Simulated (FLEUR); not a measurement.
A user runs FLEUR on CeP (Pm-3m, 2 atoms in the cell) and asks whether the run is sound. The aim is a self-consistent single point with DFT, PBEsol, all-electron FLAPW (FLEUR), scalar-relativistic valence.

Cell that was meant: a = 3.5033 Å, b = 3.5033 Å, c = 3.5033 Å, α = 90.00°, β = 90.00°, γ = 90.00°.

Part of the input:

```xml
   </comment>
   <calculationSetup>
      <cutoffs Kmax="3.8" Gmax="13.3" GmaxXC="13.3" numbands="0"/>
      <scfLoop itmax="100" minDistance="1.0" maxIterBroyd="40" imix="Anderson" alpha="0.05" precondParam="0.0" spinf="2.0"/>
      <coreElectrons ctail="T" frcor="F" kcrel="0" coretail_lmax="0"/>
      <xcFunctional name="PBEs" relativisticCorrections="F"/>
      <magnetism jspins="2"/>
      <soc l_soc="F" theta="0.0" phi="0.0" spav="F"/>
      <expertModes spex="0" secvar="F"/>
      <geometryOptimization l_f="F" forcealpha="1.0" forcemix="BFGS" epsdisp="0.00001" epsforce="0.00001"/>
      <ldaU l_linMix="F" mixParam="0.05" spinf="1.0"/>
   </calculationSetup>
   <cell>
```

Log, with long lists cut:

```
      Welcome to FLEUR        (www.flapw.de)
      MaX-Release 8.1          (www.max-centre.eu)

 ========== k-point set info ==========
 Selected k-point list: default-1
 k-point list type: mesh
 9 x 9 x 9
 Number of k points: 35

 ------------Calculation Setup---------------------------
           1           5           7          35
 Number of basis functions:          292
 Iteration:     1   Distance:      15.27273680 me/bohr^3
 Iteration:     2   Distance:      11.67182118 me/bohr^3
 Iteration:     3   Distance:       7.58475290 me/bohr^3
 Iteration:     4   Distance:       8.57760803 me/bohr^3
 Iteration:     5   Distance:       3.25826425 me/bohr^3
 Iteration:     6   Distance:       4.19473126 me/bohr^3
 Iteration:     7   Distance:       4.36206840 me/bohr^3
 Iteration:     8   Distance:       1.52813442 me/bohr^3
 Iteration:     9   Distance:       0.99560096 me/bohr^3
 Run finished successfully
 Stop message:
   all done

[file out, last iteration]
             iter=      9
[...]
          total density-effective poten   -1.5497959243E+04
          total charge density-energy d   -2.2959057206E+02
 Updated energy parameters for spin:           1
 Updated energy parameters for spin:           2
[...]
 fermi energy and band-weighting factors:

[...]
FERMIE:
          first approx. to ef    (T=0)  :   0.440676 htr   (energy of the highest occ. eigenvalue)
          number of occ. states  (T=0)  :        610
          first approx. to seigv (T=0)  :  -0.134483 htr
          sum of weights of occ. states :  17.009602
          sum of semicore charge        :   0.000000 e
FERHIS:  Fermi-Energy by histogram:
   [... lines left out ...]
          bandgap                     :   0.000235 htr
          charge neutrality (T=0)     :   0.009602    (zero if the highest occ. eigenvalue is "entirely" occupied)
     EF_NEWTON:  Adjust Fermi-Energy by Newton-Method.
 Direct bandgap for spin            1 :    4.0284394795421230E-003  Htr
 Direct bandgap for spin            2 :    1.2577052391237020E-002  Htr
 ---->    free energy=                     -9203.6487359988 htr
   [... lines left out ...]
---->    distance of charge densities for spin  2                 it=    9:     0.401169 me/bohr**3
---->    distance of charge densities for it=    9:     0.394429 me/bohr**3
---->    distance of spin densities for it=    9:     0.995601 me/bohr**3
GENERALIZED ANDERSON MIXING: alpha=   0.05000 History-length=8
     ******* it=  9  is completed********
```

### Question
Can these results be used? Check the input.

### Answer
The run is not sound. The fault is a convergence threshold that is too loose. A loop that stops early leaves an energy error of second order in the density error, but errors of first order in forces and stress. To fix it, tighten the threshold. The run met its loose threshold after 9 iterations, and against the sound input the free energy hardly moves (within 1 meV/atom) and the size of the net moment stays at 0.28 μB/atom.

The sound input it was made from differs as follows (other fixes are possible). Only the change of minDistance cures the fault; l_f="T" asks for forces as well, which a single-point energy doesn't need:
```diff
-      <scfLoop itmax="100" minDistance="1.0" maxIterBroyd="40" imix="Anderson" alpha="0.05" precondParam="0.0" spinf="2.0"/>
+      <scfLoop itmax="100" minDistance="0.00001" maxIterBroyd="40" imix="Anderson" alpha="0.05" precondParam="0.0" spinf="2.0"/>
-      <geometryOptimization l_f="F" forcealpha="1.0" forcemix="BFGS" epsdisp="0.00001" epsforce="0.00001"/>
+      <geometryOptimization l_f="T" forcealpha="1.0" forcemix="BFGS" epsdisp="0.00001" epsforce="0.00001"/>
```

With that input, the run converged in 25 iterations: free energy E − TS -250444.0418 eV; Fermi level (on the code's own zero) 11.91 eV; size of the cell's spin moment 0.56 μB; site moments (μB, in the program's spheres or projections) Ce 0.51, P -0.03 (DFT, PBEsol, all-electron FLAPW (FLEUR), scalar-relativistic valence).

On the sound input: the starting cell comes from a database of computed structures (which also holds hypothetical and non-ambient phases and stackings), without a prior relaxation at this level. Spin-orbit coupling is off. With one magnetic atom in the cell only a parallel order is possible. With U or open f shells several self-consistent states can exist. The f electrons are in the valence without U or exact exchange, which can misplace them near the Fermi level. Spin-orbit terms, which matter for f shells, are left out. Values depend on the basis (sphere radii, cutoffs, local orbitals), which need not be converged. The log's line on a gap gives a spacing of levels on this mesh, which the program prints for metals too.
